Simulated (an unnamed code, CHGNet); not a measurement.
# How the lattice parameter c of VSi2 (P6₄22, No. 181) moves with the method

No measured value is used here.

Task: Put these levels in order of the lattice parameter c that they give for VSi2 (P6₄22, No. 181), smallest first: CHGNet-r²SCAN, LDA (unnamed code), r²SCAN+rVV10 (unnamed code).

Result: LDA (6.277 Å), r²SCAN+rVV10 (6.321 Å), CHGNet-r²SCAN (6.493 Å)

The LDA and r²SCAN+rVV10 runs used the mirror-image form, P6₂22 (No. 180), which has the same lattice parameters by symmetry. The crystal itself was run without spin with r²SCAN+rVV10, LDA; a magnetic state was not tried in these runs. Cutoffs differ between the levels. The unnamed code's density-functional and Hartree–Fock values are scalar-relativistic unless marked +SOC, with PAW data made under PBE.

Machine-learned potentials (CHGNet-r²SCAN) are trained on DFT data: a solid inside that data is no test of them.
